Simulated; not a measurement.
**Si well of 13 atomic layers along [001] in random Si0.7Ge0.3, interfaces graded over 4 layers**

Prepared with LAMMPS with Tersoff's 1989 multicomponent potential (SiCGe.tersoff): minimisation. Geometry as solved with PBE, support functions at accuracy medium on the grid of 370 eV (unnamed code).

```xyz
720
Lattice="16.67 0.00 0.00 0.00 16.67 0.00 0.00 0.00 54.98" Properties=species:S:1:pos:R:3 pbc="T T T"
Si    -0.01     0.03     0.02
Si     1.40     1.40     1.37
Si     2.78     2.77    -0.01
Si     4.17     4.17     1.35
Si     2.75     0.01     2.76
Si     4.14     1.41     4.10
Si     0.04     2.79     2.73
Si     1.41     4.16     4.11
Si     0.02    -0.02     5.55
Si     1.40     1.38     6.90
Si     2.75     2.75     5.49
Ge     4.17     4.15     6.88
Si     2.81     0.03     8.25
Si     4.17     1.39     9.65
Si     0.02     2.75     8.30
Si     1.38     4.14     9.67
Ge    -0.01     0.02    11.09
Si     1.41     1.42    12.47
Si     2.77     2.76    11.03
Si     4.18     4.10    12.40
Si     2.77     0.00    13.81
Si     4.19     1.35    15.17
Si    -0.01     2.77    13.83
Si     1.33     4.16    15.20
Si    -0.04    -0.02    16.55
Ge     1.36     1.36    17.97
Ge     2.80     2.79    16.55
Si     4.19     4.18    17.98
Si     2.80    -0.03    19.35
Si     4.17     1.39    20.68
Si    -0.03     2.80    19.34
Si     1.38     4.16    20.68
Si     0.00     0.00    22.02
Si     1.39     1.39    23.38
Si     2.78     2.78    22.03
Si     4.17     4.17    23.38
Si     2.78     0.00    24.73
Si     4.17     1.39    26.09
Si     0.00     2.78    24.73
Si     1.39     4.16    26.08
Si     0.00     0.00    27.44
Si     1.39     1.39    28.80
Si     2.78     2.78    27.44
Si     4.17     4.16    28.79
Si     2.78     0.00    30.15
Si     4.18     1.38    31.50
Si     0.00     2.78    30.16
Si     1.39     4.17    31.51
Si    -0.01    -0.01    32.86
Si     1.39     1.38    34.18
Si     2.78     2.77    32.85
Si     4.17     4.12    34.23
Ge     2.76    -0.03    35.59
Ge     4.19     1.42    37.01
Ge     0.00     2.76    35.60
Si     1.38     4.16    37.01
Si    -0.03    -0.03    38.36
Ge     1.39     1.39    39.75
Si     2.78     2.83    38.38
Si     4.20     4.16    39.75
Si     2.84     0.00    41.11
Si     4.21     1.39    42.47
Si    -0.01     2.79    41.17
Si     1.38     4.18    42.50
Ge    -0.04     0.01    43.89
Si     1.40     1.38    45.27
Ge     2.80     2.78    43.87
Si     4.20     4.19    45.28
Si     2.79     0.01    46.60
Ge     4.16     1.40    48.03
Ge     0.00     2.79    46.66
Si     1.44     4.18    48.05
Ge     0.00     0.03    49.38
Ge     1.41     1.44    50.84
Si     2.81     2.84    49.43
Si     4.20     4.18    50.81
Si     2.81     0.02    52.21
Si     4.15     1.43    53.57
Si    -0.02     2.80    52.24
Si     1.39     4.13    53.60
Ge    -0.03     5.54    -0.03
Ge     1.43     6.95     1.39
Si     2.81     8.35    -0.01
Si     4.16     9.72     1.38
Si     2.83     5.52     2.77
Si     4.21     6.92     4.10
Si     0.02     8.33     2.79
Si     1.39     9.72     4.10
Si     0.04     5.55     5.48
Si     1.40     6.90     6.88
Ge     2.80     8.33     5.50
Si     4.18     9.77     6.89
Si     2.74     5.53     8.29
Si     4.15     6.88     9.64
Ge    -0.03     8.31     8.24
Ge     1.39     9.78     9.63
Si    -0.04     5.52    11.03
Si     1.34     6.89    12.39
Ge     2.77     8.30    11.03
Ge     4.17     9.79    12.42
Ge     2.75     5.50    13.77
Ge     4.17     6.90    15.23
Ge    -0.03     8.29    13.81
Ge     1.37     9.77    15.21
Si    -0.02     5.54    16.60
Si     1.35     6.91    18.00
Ge     2.77     8.34    16.65
Si     4.19     9.76    18.00
Si     2.78     5.55    19.33
Si     4.16     6.95    20.67
Si    -0.02     8.34    19.33
Si     1.39     9.72    20.67
Si     0.00     5.56    22.03
Si     1.39     6.95    23.38
Si     2.78     8.34    22.03
Si     4.17     9.73    23.38
Si     2.78     5.56    24.73
Si     4.17     6.95    26.09
Si     0.00     8.34    24.73
Si     1.39     9.72    26.08
Si    -0.01     5.55    27.43
Si     1.38     6.93    28.78
Si     2.78     8.33    27.44
Si     4.17     9.73    28.77
Si     2.77     5.55    30.14
Si     4.15     6.95    31.48
Si    -0.03     8.31    30.11
Ge     1.40     9.71    31.48
Si    -0.01     5.56    32.87
Si     1.35     6.95    34.23
Si     2.77     8.29    32.86
Ge     4.17     9.72    34.24
Ge     2.78     5.56    35.61
Si     4.21     6.95    37.00
Si    -0.02     8.34    35.62
Si     1.38     9.73    36.98
Si    -0.01     5.56    38.31
Ge     1.43     6.94    39.69
Si     2.83     8.37    38.31
Si     4.20     9.71    39.72
Si     2.78     5.50    41.11
Ge     4.20     6.90    42.48
Ge    -0.03     8.36    41.08
Ge     1.37     9.77    42.53
Si     0.02     5.53    43.91
Si     1.37     6.89    45.33
Ge     2.77     8.31    43.95
Si     4.19     9.70    45.32
Si     2.81     5.54    46.67
Si     4.19     6.92    48.03
Si    -0.01     8.32    46.65
Si     1.36     9.68    48.03
Ge    -0.01     5.55    49.44
Si     1.36     6.96    50.86
Ge     2.78     8.31    49.43
Si     4.19     9.69    50.84
Ge     2.79     5.56    52.23
Si     4.20     6.96    53.62
Si    -0.02     8.34    52.22
Si     1.40     9.68    53.59
Ge     0.03    11.12     0.00
Si     1.42    12.53     1.42
Si     2.80    13.88     0.04
Si     4.13    15.30     1.40
Si     2.78    11.11     2.77
Si     4.13    12.47     4.18
Si     0.01    13.91     2.76
Si     1.39    15.29     4.15
Ge     0.01    11.13     5.51
Si     1.43    12.52     6.89
Si     2.78    13.90     5.52
Si     4.14    15.27     6.91
Si     2.83    11.17     8.25
Si     4.19    12.53     9.65
Ge    -0.03    13.88     8.27
Ge     1.44    15.30     9.66
Si    -0.02    11.17    11.03
Ge     1.39    12.55    12.43
Si     2.84    13.91    11.04
Si     4.15    15.31    12.42
Si     2.78    11.16    13.83
Si     4.17    12.49    15.21
Si    -0.04    13.92    13.84
Si     1.35    15.32    15.17
Si    -0.05    11.15    16.60
Si     1.36    12.49    17.97
Ge     2.76    13.91    16.57
Si     4.19    15.30    17.96
Si     2.77    11.13    19.33
Si     4.17    12.51    20.67
Si    -0.01    13.90    19.31
Si     1.39    15.27    20.68
Si     0.00    11.12    22.02
Si     1.39    12.50    23.38
Si     2.78    13.89    22.03
Si     4.17    15.28    23.38
Si     2.78    11.11    24.73
Si     4.17    12.51    26.08
Si     0.00    13.89    24.73
Si     1.39    15.29    26.09
Si     0.00    11.11    27.44
Si     1.39    12.51    28.78
Si     2.78    13.90    27.44
Si     4.17    15.28    28.80
Si     2.81    11.14    30.12
Si     4.18    12.51    31.50
Si     0.00    13.90    30.14
Si     1.39    15.28    31.51
Ge    -0.04    11.14    32.90
Si     1.39    12.55    34.26
Si     2.79    13.89    32.87
Si     4.20    15.27    34.20
Si     2.73    11.12    35.61
Ge     4.15    12.53    36.99
Si    -0.02    13.90    35.62
Si     1.35    15.27    37.00
Si    -0.01    11.13    38.32
Si     1.34    12.53    39.69
Si     2.74    13.93    38.38
Si     4.17    15.28    39.73
Ge     2.79    11.15    41.07
Si     4.16    12.54    42.49
Si    -0.04    13.87    41.08
Ge     1.40    15.26    42.46
Si    -0.05    11.17    43.90
Si     1.37    12.53    45.23
Si     2.79    13.88    43.88
Si     4.14    15.32    45.22
Ge     2.74    11.12    46.66
Si     4.12    12.52    48.08
Si    -0.01    13.90    46.59
Ge     1.42    15.26    47.99
Ge     0.01    11.08    49.46
Si     1.41    12.52    50.83
Si     2.79    13.89    49.47
Si     4.16    15.29    50.84
Ge     2.80    11.11    52.22
Si     4.18    12.51    53.64
Si     0.02    13.86    52.21
Ge     1.40    15.28    53.61
Ge     5.54     0.03     0.00
Si     6.93     1.46     1.39
Si     8.29     2.85     0.02
Si     9.69     4.20     1.38
Ge     8.30     0.05     2.80
Si     9.73     1.40     4.21
Si     5.53     2.80     2.75
Si     6.94     4.16     4.12
Ge     5.54     0.03     5.53
Si     6.97     1.41     6.92
Si     8.32     2.79     5.52
Si     9.69     4.18     6.87
Si     8.36     0.00     8.25
Si     9.73     1.32     9.66
Si     5.57     2.75     8.30
Si     6.93     4.17     9.63
Si     5.52     0.02    11.05
Si     6.89     1.38    12.42
Ge     8.33     2.75    11.03
Si     9.74     4.10    12.46
Ge     8.32    -0.03    13.79
Ge     9.76     1.40    15.22
Si     5.55     2.75    13.81
Si     6.91     4.10    15.24
Si     5.57     0.00    16.58
Si     6.95     1.39    17.96
Si     8.33     2.78    16.61
Si     9.73     4.16    17.96
Si     8.33     0.00    19.31
Si     9.73     1.39    20.67
Si     5.56     2.77    19.32
Si     6.95     4.17    20.67
Si     5.56     0.00    22.03
Si     6.95     1.39    23.38
Si     8.34     2.78    22.03
Si     9.73     4.17    23.38
Si     8.34     0.00    24.73
Si     9.73     1.39    26.08
Si     5.56     2.78    24.73
Si     6.95     4.17    26.09
Si     5.56     0.00    27.44
Si     6.95     1.38    28.79
Si     8.34     2.78    27.44
Si     9.73     4.16    28.79
Si     8.34     0.00    30.15
Si     9.73     1.39    31.51
Si     5.56     2.77    30.14
Si     6.98     4.13    31.48
Si     5.57     0.01    32.87
Si     6.97     1.39    34.23
Si     8.35     2.77    32.87
Si     9.72     4.16    34.24
Si     8.35     0.02    35.61
Si     9.73     1.40    36.98
Si     5.60     2.79    35.59
Si     6.95     4.17    36.98
Si     5.58    -0.01    38.39
Si     6.97     1.39    39.73
Si     8.33     2.78    38.34
Si     9.68     4.15    39.74
Si     8.37     0.04    41.10
Si     9.71     1.37    42.53
Si     5.59     2.77    41.11
Si     6.96     4.15    42.50
Si     5.55     0.03    43.89
Si     6.94     1.40    45.26
Si     8.33     2.76    43.88
Si     9.72     4.10    45.25
Si     8.36     0.04    46.62
Si     9.75     1.38    48.02
Si     5.56     2.78    46.62
Ge     6.92     4.18    48.04
Si     5.54     0.02    49.48
Si     6.90     1.41    50.84
Ge     8.36     2.76    49.45
Si     9.73     4.22    50.83
Ge     8.31    -0.02    52.18
Ge     9.70     1.47    53.58
Si     5.55     2.81    52.21
Si     6.92     4.19    53.59
Si     5.56     5.57     0.00
Si     6.94     6.94     1.39
Si     8.31     8.31     0.00
Si     9.69     9.72     1.33
Si     8.32     5.56     2.77
Si     9.71     6.93     4.15
Si     5.56     8.34     2.74
Si     6.94     9.70     4.14
Si     5.59     5.56     5.48
Si     6.96     6.93     6.86
Si     8.34     8.33     5.51
Si     9.74     9.71     6.86
Si     8.30     5.53     8.23
Ge     9.72     6.95     9.59
Ge     5.55     8.32     8.27
Si     6.92     9.77     9.65
Si     5.52     5.49    11.00
Ge     6.92     6.89    12.39
Ge     8.31     8.38    11.02
Ge     9.75     9.81    12.43
Ge     8.33     5.48    13.84
Ge     9.74     6.93    15.27
Ge     5.57     8.35    13.83
Ge     6.99     9.78    15.25
Si     5.60     5.52    16.62
Si     6.95     6.95    17.97
Si     8.35     8.35    16.65
Si     9.74     9.74    17.97
Si     8.35     5.56    19.32
Si     9.73     6.95    20.67
Si     5.56     8.34    19.33
Si     6.96     9.73    20.67
Si     5.56     5.56    22.02
Si     6.95     6.95    23.38
Si     8.34     8.34    22.03
Si     9.73     9.73    23.38
Si     8.34     5.56    24.73
Si     9.72     6.95    26.09
Si     5.56     8.34    24.73
Si     6.95     9.73    26.08
Si     5.56     5.56    27.44
Si     6.94     6.95    28.80
Si     8.34     8.34    27.45
Si     9.73     9.73    28.80
Si     8.35     5.55    30.14
Si     9.73     6.93    31.51
Si     5.55     8.34    30.14
Si     6.94     9.73    31.50
Ge     5.57     5.54    32.86
Si     6.97     6.95    34.25
Si     8.31     8.31    32.84
Ge     9.71     9.75    34.19
Si     8.34     5.55    35.61
Si     9.70     6.93    36.98
Si     5.58     8.30    35.62
Ge     6.96     9.73    37.00
Si     5.57     5.55    38.36
Si     6.96     6.93    39.73
Si     8.36     8.30    38.38
Si     9.76     9.69    39.72
Si     8.31     5.54    41.11
Si     9.70     6.94    42.46
Si     5.58     8.32    41.08
Si     6.95     9.66    42.47
Si     5.61     5.52    43.90
Si     6.95     6.96    45.23
Si     8.35     8.32    43.86
Si     9.75     9.68    45.24
Ge     8.37     5.58    46.63
Si     9.74     6.97    48.07
Si     5.57     8.30    46.65
Si     6.95     9.64    48.04
Si     5.55     5.58    49.45
Si     6.94     6.93    50.83
Si     8.32     8.29    49.44
Si     9.69     9.66    50.80
Si     8.32     5.56    52.21
Si     9.68     6.92    53.61
Si     5.57     8.31    52.21
Si     6.91     9.67    53.61
Si     5.53    11.06    -0.02
Ge     6.93    12.44     1.38
Ge     8.34    13.86    -0.05
Ge     9.73    15.28     1.41
Si     8.34    11.05     2.76
Ge     9.72    12.49     4.16
Ge     5.52    13.90     2.80
Si     6.95    15.28     4.18
Si     5.57    11.12     5.50
Si     6.92    12.53     6.87
Si     8.32    13.92     5.54
Si     9.74    15.28     6.90
Ge     8.35    11.14     8.26
Si     9.78    12.54     9.66
Si     5.54    13.89     8.25
Ge     6.95    15.28     9.66
Si     5.59    11.17    11.02
Si     6.99    12.52    12.40
Si     8.39    13.88    11.04
Si     9.76    15.26    12.41
Si     8.35    11.20    13.83
Si     9.74    12.54    15.21
Ge     5.56    13.90    13.81
Si     6.96    15.27    15.25
Si     5.54    11.15    16.62
Si     6.96    12.52    17.96
Si     8.35    13.90    16.59
Si     9.73    15.28    17.96
Si     8.34    11.12    19.32
Si     9.73    12.51    20.67
Si     5.57    13.90    19.32
Si     6.95    15.29    20.68
Si     5.56    11.12    22.02
Si     6.95    12.50    23.38
Si     8.34    13.89    22.03
Si     9.73    15.28    23.38
Si     8.34    11.12    24.73
Si     9.72    12.50    26.09
Si     5.56    13.89    24.73
Si     6.95    15.28    26.08
Si     5.57    11.12    27.43
Si     6.95    12.51    28.80
Si     8.34    13.89    27.44
Si     9.73    15.29    28.79
Si     8.34    11.12    30.16
Si     9.73    12.52    31.50
Si     5.57    13.90    30.16
Si     6.96    15.29    31.51
Si     5.58    11.14    32.86
Si     6.95    12.53    34.23
Si     8.35    13.91    32.87
Si     9.73    15.30    34.24
Si     8.32    11.14    35.58
Ge     9.76    12.49    36.97
Si     5.58    13.92    35.59
Si     6.94    15.32    36.96
Si     5.55    11.12    38.39
Si     6.90    12.51    39.75
Ge     8.31    13.93    38.38
Si     9.75    15.32    39.76
Ge     8.33    11.09    41.09
Ge     9.76    12.54    42.51
Si     5.53    13.89    41.11
Ge     6.95    15.31    42.48
Ge     5.54    11.07    43.84
Ge     6.96    12.52    45.25
Si     8.37    13.95    43.90
Si     9.74    15.32    45.26
Ge     8.35    11.05    46.65
Ge     9.75    12.54    48.04
Ge     5.50    13.92    46.67
Ge     6.97    15.34    48.07
Ge     5.55    11.08    49.41
Ge     6.94    12.55    50.83
Si     8.37    13.93    49.45
Si     9.77    15.27    50.80
Ge     8.34    11.06    52.23
Si     9.78    12.48    53.57
Si     5.51    13.91    52.24
Si     6.91    15.26    53.58
Ge    11.15     0.04     0.02
Si    12.56     1.40     1.41
Si    13.92     2.77     0.03
Si    15.29     4.13     1.39
Si    13.90    -0.04     2.75
Ge    15.30     1.39     4.13
Ge    11.11     2.80     2.78
Si    12.49     4.19     4.20
Si    11.12    -0.02     5.51
Si    12.52     1.34     6.87
Si    13.86     2.77     5.52
Ge    15.30     4.16     6.89
Si    13.90     0.00     8.28
Si    15.27     1.39     9.65
Ge    11.09     2.73     8.24
Ge    12.55     4.14     9.65
Si    11.13    -0.02    11.04
Si    12.49     1.39    12.40
Si    13.93     2.74    11.07
Si    15.29     4.13    12.44
Ge    13.87    -0.01    13.83
Si    15.28     1.40    15.21
Si    11.16     2.78    13.80
Si    12.53     4.15    15.20
Si    11.13    -0.03    16.61
Si    12.51     1.38    17.95
Si    13.90     2.77    16.58
Si    15.26     4.16    17.95
Si    13.90     0.00    19.31
Si    15.27     1.39    20.68
Si    11.12     2.77    19.30
Si    12.50     4.17    20.66
Si    11.12     0.00    22.02
Si    12.50     1.39    23.38
Si    13.88     2.78    22.02
Si    15.28     4.17    23.38
Si    13.89     0.00    24.73
Si    15.28     1.39    26.09
Si    11.11     2.78    24.73
Si    12.51     4.17    26.09
Si    11.12     0.00    27.44
Si    12.50     1.39    28.79
Si    13.89     2.78    27.44
Si    15.28     4.17    28.80
Si    13.89     0.00    30.15
Si    15.27     1.39    31.51
Si    11.11     2.78    30.15
Si    12.49     4.16    31.51
Si    11.12     0.01    32.87
Si    12.50     1.39    34.24
Si    13.88     2.78    32.88
Si    15.26     4.18    34.22
Si    13.88    -0.02    35.59
Si    15.28     1.32    36.97
Si    11.10     2.77    35.59
Si    12.50     4.16    36.93
Si    11.11    -0.01    38.33
Si    12.48     1.33    39.73
Ge    13.87     2.73    38.33
Ge    15.29     4.18    39.74
Si    13.89     0.00    41.11
Si    15.24     1.42    42.48
Ge    11.10     2.75    41.12
Si    12.52     4.15    42.49
Si    11.12     0.00    43.88
Si    12.50     1.39    45.25
Si    13.88     2.79    43.88
Si    15.27     4.18    45.25
Si    13.87     0.01    46.64
Si    15.22     1.40    48.03
Si    11.11     2.74    46.63
Ge    12.50     4.17    48.03
Si    11.11     0.01    49.41
Si    12.47     1.42    50.78
Si    13.89     2.77    49.45
Si    15.26     4.14    50.84
Ge    13.89     0.07    52.21
Si    15.31     1.43    53.63
Si    11.11     2.82    52.15
Ge    12.51     4.18    53.60
Si    11.07     5.57     0.01
Si    12.49     6.94     1.34
Si    13.86     8.31    -0.04
Ge    15.25     9.69     1.41
Ge    13.90     5.56     2.77
Si    15.34     6.95     4.15
Ge    11.10     8.35     2.74
Si    12.50     9.76     4.15
Si    11.09     5.57     5.54
Si    12.48     6.94     6.91
Ge    13.89     8.33     5.51
Si    15.25     9.76     6.91
Si    13.89     5.59     8.27
Si    15.26     6.92     9.67
Si    11.13     8.36     8.24
Si    12.50     9.74     9.63
Ge    11.10     5.53    11.07
Ge    12.57     6.94    12.45
Si    13.88     8.35    10.98
Ge    15.24     9.76    12.40
Si    13.94     5.51    13.85
Si    15.26     6.91    15.24
Ge    11.16     8.38    13.86
Si    12.55     9.79    15.25
Si    11.16     5.51    16.61
Si    12.51     6.95    17.95
Si    13.89     8.34    16.59
Si    15.27     9.72    17.95
Si    13.89     5.56    19.31
Si    15.27     6.95    20.68
Si    11.12     8.34    19.31
Si    12.50     9.72    20.67
Si    11.12     5.56    22.02
Si    12.50     6.94    23.38
Si    13.89     8.34    22.03
Si    15.28     9.73    23.38
Si    13.89     5.56    24.73
Si    15.28     6.94    26.08
Si    11.11     8.33    24.73
Si    12.50     9.73    26.08
Si    11.12     5.56    27.44
Si    12.50     6.95    28.80
Si    13.88     8.33    27.44
Si    15.27     9.73    28.78
Si    13.88     5.55    30.16
Si    15.27     6.94    31.51
Si    11.11     8.34    30.16
Si    12.51     9.73    31.51
Si    11.11     5.55    32.87
Si    12.52     6.92    34.22
Si    13.89     8.33    32.87
Si    15.24     9.71    34.28
Si    13.89     5.56    35.60
Si    15.27     6.95    36.97
Ge    11.13     8.33    35.63
Si    12.54     9.74    37.02
Ge    11.11     5.54    38.36
Si    12.52     6.97    39.76
Si    13.90     8.34    38.37
Si    15.26     9.78    39.70
Si    13.85     5.56    41.12
Ge    15.26     6.92    42.53
Si    11.10     8.31    41.11
Ge    12.51     9.74    42.49
Ge    11.10     5.53    43.86
Ge    12.52     6.97    45.30
Si    13.92     8.36    43.91
Si    15.32     9.71    45.25
Si    13.94     5.56    46.65
Si    15.27     6.96    48.03
Si    11.09     8.34    46.69
Si    12.51     9.67    48.05
Si    11.10     5.58    49.44
Si    12.53     6.92    50.79
Si    13.89     8.32    49.43
Si    15.25     9.69    50.85
Si    13.91     5.57    52.17
Si    15.25     6.96    53.55
Ge    11.11     8.30    52.21
Si    12.51     9.73    53.60
Si    11.11    11.09    -0.02
Ge    12.52    12.49     1.38
Si    13.96    13.87    -0.01
Si    15.30    15.28     1.37
Si    13.90    11.12     2.81
Si    15.27    12.55     4.13
Si    11.14    13.90     2.79
Si    12.50    15.28     4.14
Si    11.14    11.11     5.55
Si    12.51    12.52     6.91
Si    13.88    13.91     5.52
Si    15.26    15.30     6.88
Si    13.88    11.13     8.29
Si    15.24    12.50     9.68
Si    11.14    13.92     8.27
Si    12.52    15.29     9.66
Si    11.17    11.17    11.02
Si    12.51    12.53    12.44
Si    13.88    13.90    11.05
Si    15.26    15.25    12.44
Si    13.87    11.17    13.84
Si    15.27    12.53    15.21
Si    11.12    13.90    13.82
Si    12.48    15.25    15.23
Si    11.11    11.14    16.59
Si    12.50    12.51    17.96
Si    13.87    13.89    16.58
Si    15.27    15.27    17.93
Si    13.88    11.11    19.31
Si    15.27    12.50    20.66
Si    11.11    13.89    19.32
Si    12.51    15.28    20.67
Si    11.11    11.11    22.02
Si    12.50    12.50    23.38
Si    13.89    13.89    22.02
Si    15.28    15.28    23.38
Si    13.89    11.12    24.73
Si    15.28    12.50    26.09
Si    11.11    13.89    24.73
Si    12.51    15.28    26.09
Si    11.11    11.11    27.44
Si    12.50    12.51    28.79
Si    13.89    13.90    27.44
Si    15.28    15.29    28.80
Si    13.89    11.12    30.14
Si    15.25    12.54    31.48
Si    11.12    13.91    30.15
Si    12.50    15.29    31.51
Si    11.15    11.16    32.84
Si    12.52    12.51    34.23
Si    13.89    13.91    32.87
Si    15.28    15.28    34.23
Si    13.88    11.12    35.62
Si    15.27    12.51    36.97
Si    11.15    13.92    35.58
Si    12.51    15.28    36.97
Si    11.15    11.09    38.39
Si    12.51    12.53    39.73
Si    13.89    13.90    38.34
Si    15.25    15.27    39.74
Si    13.90    11.16    41.09
Si    15.26    12.52    42.49
Si    11.15    13.94    41.10
Si    12.51    15.30    42.50
Si    11.11    11.12    43.92
Si    12.48    12.53    45.24
Si    13.87    13.90    43.87
Si    15.23    15.27    45.28
Ge    13.86    11.08    46.62
Ge    15.29    12.51    48.01
Si    11.13    13.94    46.62
Si    12.47    15.32    48.01
Ge    11.13    11.07    49.47
Si    12.51    12.47    50.87
Ge    13.83    13.90    49.42
Ge    15.30    15.27    50.83
Si    13.90    11.10    52.23
Si    15.29    12.49    53.57
Si    11.11    13.86    52.18
Ge    12.52    15.24    53.59
```
